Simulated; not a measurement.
# Step by step: formation energy of Mo5SiB2 (I4/mcm) from the elements

We look at the formation energy of Mo5SiB2 (I4/mcm) from the elements. Reaction: 2 B (R-3m) + Si (diamond) + 5 Mo (bcc) → Mo5SiB2 (I4/mcm). The sign is products less reactants. The value is per atom of the solid.

Mo5SiB2 (I4/mcm), 16 atoms in the cell; this is a cell whose start was taken from, or built on, an entry of a structure database, and that this text hasn't matched to a measured one; spin state with PBE: run without spin. Conventional cell: a = 6.0446 Å, b = 6.0446 Å, c = 11.1282 Å, α = 90.00°, β = 90.00°, γ = 90.00°.

Method: PAW, neutral cells at 0 K with nuclei at rest, on structures from PBE. The program runs with its PAW set soft_1. Other levels take these structures. The lattices are those relaxed with PBE, so at other levels the solids can be strained, which adds to the spread. A dispersion term (D3(BJ), or D4 for r2SCAN) was computed beside these levels and is taken off wherever the name lacks it. Space groups of crystals are read within 0.01 Å.

Total energies of the cells in eV, at zero smearing width. They compare only within one column; the weights balance every element.

```json
[
 {"cell": "Mo5SiB2 (I4/mcm)", "atoms": "16", "weight": "+3", "PBE": "-51462.46326", "RPBE": "-51542.94508"},
 {"cell": "B (R-3m)", "atoms": "12", "weight": "−1", "PBE": "-1870.99274", "RPBE": "-1884.07737"},
 {"cell": "Si (diamond)", "atoms": "2", "weight": "−3", "PBE": "-1271.62301", "RPBE": "-1277.80685"},
 {"cell": "Mo (bcc)", "atoms": "1", "weight": "−30", "PBE": "-4956.05664", "RPBE": "-4963.06277"}
]
```

PBE: 3 × (-51462.46326) − (-1870.99274) − 3 × (-1271.62301) − 30 × (-4956.05664) = -19.829 eV; dividing by 48 atoms gives -0.41 eV/atom.

RPBE: 3 × (-51542.94508) − (-1884.07737) − 3 × (-1277.80685) − 30 × (-4963.06277) = -19.454 eV; dividing by 48 atoms gives -0.41 eV/atom.

What follows from the PBE value: A formula unit of Mo5SiB2 has 8 atoms, so it forms with -0.4131 × 8 = -3.305 eV, or -318.9 kJ/mol at 96.485 kJ/mol per eV.
